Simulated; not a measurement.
AlP (F-43m), PBEsol, rigid bands: N_c = 1.69e19 cm⁻³ at 300 K and an electron conductivity mass of 0.333 mₑ.

### Question
For 1e17 electrons per cm³ at 300 K, place the Fermi level, estimate the Seebeck coefficient of a parabolic band with constant τ, and give mobility and conductivity for τ = 50 fs.

### Answer
The level lies k_BT ln(N_c/n) = 0.133 eV below the conduction-band minimum. S ≈ −(k_B/e)[ln(N_c/n) + 5/2] = -657 μV/K, against -655 μV/K from the full bands (mean over directions). μ = eτ/m = 264 cm²/(V·s) and σ = neμ = 4.23 S/cm. τ is assumed, not computed.

Band transport and this doping are assumed; polarons and phonon drag are left out. Spin-orbit coupling is left out.
